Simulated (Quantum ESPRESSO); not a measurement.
Input and output of a self-consistent single point for GeSe (Pnma, 8 atoms in the cell) (Quantum ESPRESSO).

Level of theory: PBE, PSlibrary ultrasoft (PBE) pseudopotentials (plane waves; Quantum ESPRESSO).

The change in words: lattice scaled by 1.015. Reference geometry:
```xyz
8
Lattice="11.2797 0.0000 0.0000 0.0000 3.7951 0.0000 0.0000 0.0000 4.6742" Properties=species:S:1:pos:R:3 pbc="T T T"
Ge     1.4562     0.9488     0.5562
Ge     9.8235     2.8464     4.1179
Ge     4.1836     2.8464     2.8933
Ge     7.0960     0.9488     1.7809
Se     9.5796     0.9488     2.4094
Se     1.7001     2.8464     2.2648
Se     7.3399     2.8464     0.0723
Se     3.9398     0.9488     4.6018
```

Reference input (self-consistent single point, DFT, PBE, plane waves, PSlibrary ultrasoft (PBE) pseudopotentials): ecutwfc = 30 Ry; ecutrho = 180 Ry; occupations = fixed; potentials = {Ge: Ge.pbe-n-rrkjus_psl.1.0.0.UPF, Se: Se.pbe-n-rrkjus_psl.1.0.0.UPF}; K_POINTS = automatic 2 4 3 0 0 0; nbnd = 28; conv_thr = 1e-10 Ry; mixing_beta = 0.7. This run's input differs from it in these lines:

```diff
@@ -24,14 +24,14 @@
 CELL_PARAMETERS angstrom
-  11.2796680000     0.0000000000     0.0000000000
-   0.0000000000     3.7951430000     0.0000000000
-   0.0000000000     0.0000000000     4.6741550000
+  11.4488630000     0.0000000000     0.0000000000
+   0.0000000000     3.8520700000     0.0000000000
+   0.0000000000     0.0000000000     4.7442670000
 ATOMIC_POSITIONS bohr
-Ge    2.7518288936    1.7929452185    1.0511118649
-Ge   18.5636544031    5.3788356553    7.7817609492
-Ge    7.9059127548    5.3788356553    5.4675482719
-Ge   13.4095705420    1.7929452185    3.3653245422
-Se   18.1028136542    1.7929452185    4.5530809495
-Se    3.2126696425    5.3788356553    4.2797918646
-Se   13.8704112908    5.3788356553    0.1366445424
-Se    7.4450720059    1.7929452185    8.6962282716
+Ge    2.7931063221    1.8198393282    1.0668784698
+Ge   18.8421091862    5.4595179847    7.8984868223
+Ge    8.0245014321    5.4595179847    5.5495611158
+Ge   13.6107140763    1.8198393282    3.4158041763
+Se   18.3743558269    1.8198393282    4.6213768471
+Se    3.2608596814    5.4595179847    4.3439884450
+Se   14.0784674356    5.4595179847    0.1386942011
+Se    7.5567480728    1.8198393282    8.8266710910
 K_POINTS automatic
```

Log, with long lists cut:

```
     Self-consistent Calculation

     iteration #  1     ecut=    30.00 Ry     beta= 0.70

     Threshold (ethr) on eigenvalues was too large:
     Diagonalizing with lowered threshold

     total energy              =    -130.50073352 Ry
     estimated scf accuracy    <       0.14381286 Ry

     iteration #  2     ecut=    30.00 Ry     beta= 0.70

     total energy              =    -130.52371714 Ry
     estimated scf accuracy    <       0.11422809 Ry

     iteration #  3     ecut=    30.00 Ry     beta= 0.70

     total energy              =    -130.54818064 Ry
     estimated scf accuracy    <       0.00290280 Ry

   [... 5 blocks of this kind left out ...]

     iteration #  9     ecut=    30.00 Ry     beta= 0.70

     total energy              =    -130.54884040 Ry
     estimated scf accuracy    <          3.6E-09 Ry

     iteration # 10     ecut=    30.00 Ry     beta= 0.70
     End of self-consistent calculation

     highest occupied, lowest unoccupied level (ev):     4.6373    5.5878

!    total energy              =    -130.54884040 Ry
     estimated scf accuracy    <          9.4E-11 Ry

     convergence has been achieved in  10 iterations

     Forces acting on atoms (cartesian axes, Ry/au):

     atom    1 type  1   force =     0.00153909    0.00000000    0.00215944
     atom    2 type  1   force =    -0.00153909    0.00000000   -0.00215944
     atom    3 type  1   force =    -0.00153909    0.00000000    0.00215944
     atom    4 type  1   force =     0.00153909    0.00000000   -0.00215944
     atom    5 type  2   force =     0.00104285    0.00000000    0.00147946
     atom    6 type  2   force =    -0.00104285   -0.00000000   -0.00147946
   [... lines left out ...]

     Total force =     0.006421     Total SCF correction =     0.000007

          total   stress  (Ry/bohr**3)                   (kbar)     P=       -8.18
  -0.00005629   0.00000000   0.00000000           -8.28        0.00        0.00
   0.00000000  -0.00001727   0.00000000            0.00       -2.54        0.00
   0.00000000   0.00000000  -0.00009323            0.00        0.00      -13.71

   JOB DONE.
```

The run converged in 10 iterations. Against the reference run the free energy goes down by 2.1 meV/atom, the pressure goes from 1.39 to -0.82 GPa, the largest force goes from 0.267 to 0.068 eV/Å and the gap on the mesh goes from 0.863 to 0.950 eV.

The starting cell comes from a database of computed structures (which also holds hypothetical and non-ambient phases and stackings), without a prior relaxation at this level. Its lattice was rescaled by a random factor within 2.5 % of one. For this run, on top of that: lattice scaled by 1.015.
